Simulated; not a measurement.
The reference is AlSb in the zinc blende structure (space group F-43m, No. 216; a = 6.177 Å). Axes: x, y, z lie along the cube axes.

Level of theory: DFT with r2SCAN, PAW potentials and a 500 eV plane-wave cutoff, without spin-orbit coupling.

Strains are applied to the cell and any free atomic positions relax; under biaxial strain the out-of-plane vector relaxes too.

One change was made to it. Results:

The pressure (mean of the normal stresses, compression positive) goes from zero to -4.6 kbar; the band gap drops by 0.024 eV (1.51 eV → 1.48 eV); the energy grows by 0.6 meV/atom.

**Question.** Which of these changes matches the shifts?
A. biaxial strain −3.06 %, plane normal [111], relaxed out of plane
B. uniaxial strain ε_xx = +0.85 %
C. biaxial strain +1.14 %, plane normal [001], relaxed out of plane
D. isotropic strain −1.67 %

**Answer.** B, uniaxial strain ε_xx = +0.85 %. For comparison, the band gap in the other runs: biaxial strain +1.14 %, plane normal [001], relaxed out of plane gives 1.34 eV; biaxial strain −3.06 %, plane normal [111], relaxed out of plane gives 1.16 eV; isotropic strain −1.67 % gives 1.43 eV.

Spin-orbit coupling, missing from the scalar runs, can matter with Sb. Stability against distortions was not tested.
